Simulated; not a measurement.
Take PbSe in the rock salt structure (space group Fm-3m, No. 225) as the base.

```
CELL_PARAMETERS angstrom
      0.00000     3.08901     3.08901
      3.08901     0.00000     3.08901
      3.08901     3.08901     0.00000
ATOMIC_POSITIONS crystal
  Pb 0.00000 0.00000 0.00000
  Se 0.50000 0.50000 0.50000
```

Cartesian axes are those of the cell as printed.

All numbers come from r2SCAN (plane waves to 500 eV, PAW, no SOC).

Before the change:

- Valley order = L along ⟨111⟩ 0.67 eV; a point along ⟨110⟩, about 0.6 Å⁻¹ from Γ 1.46 eV

The change: the cell is stretched by 2.50 % along z with no lateral relaxation; the atoms relax in the strained cell.

Problem. What happens to the energy relative to the base, valley order and stress?

Solution. The energy goes up by 6.6 meV/atom; the valley order (the lowest conduction-band minima on the path, energy above the VBM, named in the base's zone) changes from L along ⟨111⟩ 0.67 eV; a point along ⟨110⟩, about 0.6 Å⁻¹ from Γ 1.46 eV to L along [1-11] 0.73 eV; a point along [1-10], about 0.6 Å⁻¹ from Γ 1.52 eV (the two lowest are given for each cell; the strain splits the ⟨110⟩ valleys into in-plane and out-of-plane sets, and the path samples only the in-plane set); the stress (xx, yy, zz, yz, xz, xy; compression positive) comes out as (-0.33, -0.33, -2.72, 0.00, 0.00, 0.00) GPa.

Spin-orbit coupling, missing from the scalar runs, can matter with Pb. The levels and masses belong to the bands next to the band gap. Whether these cells are dynamically stable was not tested.

The program is a code for electronic structure.
